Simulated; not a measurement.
# Pulling apart hcp Os on a (0001) plane

A periodic column of 6 atoms of hcp Os on a (0001) plane, 13.0 Å high with a cross-section of 6.57 Å², is opened rigidly by δ between two planes (Os and Os) that lie 2.17 Å apart in the crystal; no atom relaxes. E is the energy per area over the closed crystal. It reaches 6.14 J/m² at δ = 3.5 Å and 6.161 J/m² at 7 Å, which is taken as W, the work of separation into unrelaxed faces. Rose's binding relation, made for metals, has E = W·[1 - (1 + t)·exp(-t)] with t = δ/λ, so each row gives a t, and t should be a line through zero in δ. At large t a small error in W moves t much: 1 % in W is about 0.05 at t = 3. These are PBE (plane waves to 420 eV, PAW) values and carry that method's errors. All rows share a 17×17×4 k mesh and Fermi-Dirac smearing of 0.1 eV (energies taken to zero smearing), without spin polarisation or spin-orbit coupling.

```
δ (Å)     t  E (J/m²)
-----  ----  --------
0.30   0.61     0.780
0.45   0.91     1.420
0.60   1.20     2.082
0.80   1.60     2.927
1.00   2.01     3.680
1.70      ?         ?
```

**Question.** Fit t against δ with a straight line, and predict the withheld value at δ = 1.70.

**Answer.** With u = δ - 0.63, the rows have u = -0.33000, -0.18000, -0.03000, 0.17000, 0.37000. Means: u 0, t 1.266. About the means, the sum of products is 0.61460 and the sum of squares of u is 0.30800; the slope is their ratio. Least squares gives t = 1.266 + 1.995·u. Residuals (row less fit): 0.002, 0.003, -0.006, -0.005, 0.006; standard error 0.006 (degrees of freedom: 3). The slope gives λ = 0.50 Å, and the line's value at δ = 0 is 0.01, where the relation has zero. The relation's largest opening stress is W/(e·λ) = 6.161/(2.718 × 0.50) × 10 = 45 GPa; the steepest step between computed openings has 44 GPa. At the withheld row, u = 1.07000, so t = 1.266 + 1.995 × 1.07000 = 3.401. The calculation gives 3.58, 0.179 above the prediction (6.0 % of the range of t in the table). The row lies outside the fitted rows, so this is an extrapolation.

 Openings of 0.15, 1.3, 2.2 and 2.8 Å were run too and aren't shown. Only series are tabulated where E rises all the way to W of 0.6 J/m² or more and the shown t lie near a line through zero, so the table doesn't show how often the relation holds.

In energy, the predicted t means E = 6.161 × [1 - (1 + 3.40)·exp(-3.40)] = 5.26 J/m², against 5.37 J/m² from the run.

Each row is one calculation, so residuals can be the form's limits or numerical noise.
